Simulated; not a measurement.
The reference is TaS2 in the CdI2 type structure (space group P-3m1, No. 164; layered, stacked along the Cartesian z axis).

```
TaS2
1.0
    3.27467     0.00000     0.00000
   -1.63734     2.83595     0.00000
    0.00000     0.00000     5.58770
Ta S
1 2
Cartesian
  0.00000   0.00000   0.00000
  0.00000   1.89063   1.55029
  1.63734   0.94532   4.03741
```

Level of theory: PBEsol-D3(BJ)/PAW, scalar-relativistic without spin-orbit coupling.

For the base:

```
Quantity              Result
-------------------  -------
Lattice parameter a  3.275 Å
c/a ratio              1.706
```

The change: every S is replaced by Rh, then cell and atoms are relaxed.

Task: Estimate the effect on the lattice parameter a and c/a ratio.

Result: The lattice parameter a falls by 0.522 Å, from 3.275 Å to 2.753 Å; the c/a ratio grows by 0.6984 to 2.405.

Whether these cells are dynamically stable was not tested. As relaxed here, TaRh2 is a hypothetical phase, not in the database extracts checked. All final runs are without spin polarisation. An odd electron count without spin: TaRh2 and TaS2. TaRh2 changed shape or symmetry markedly on relaxing and may have left the parent's structure type.
